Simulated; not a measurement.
# CsCl-type KF (model structure)

These are PBEsol (PAW) values and carry that method's errors.

Run with plane-wave cutoff 500 eV, 10×10×10 k mesh, gaussian smearing 0.02 eV, scalar-relativistic PAW data made under PBE.

Cell (relaxed at this level):

```cif
data_FK
_chemical_formula_sum 'K1 F1'
_space_group_name_H-M_alt 'Pm-3m'
_space_group_IT_number 221
_space_group_name_Hall '-P 4 2 3'
_cell_length_a 3.17602
_cell_length_b 3.17602
_cell_length_c 3.17602
_cell_angle_alpha 90.000
_cell_angle_beta 90.000
_cell_angle_gamma 90.000
loop_
_atom_site_label
_atom_site_type_symbol
_atom_site_symmetry_multiplicity
_atom_site_Wyckoff_symbol
_atom_site_fract_x
_atom_site_fract_y
_atom_site_fract_z
_atom_site_occupancy
K1 K 1 a 0.00000 0.00000 0.00000 1
F1 F 1 b 0.50000 0.50000 0.50000 1
```

```json
{
  "band_gap": "6.66 eV (on the SCF k mesh)"
}
```

Note: the relaxation could raise the start's symmetry but not lower it, so the cell can be a saddle point.

Static lattice: no zero-point or thermal effects.

Computing time: around 5 core-seconds (rough).

A model structure was made by putting elements into a prototype or built by hand; it is no filed structure, need not be a known phase, and can be a saddle point held by its symmetry.

The program is a code for electronic structure.
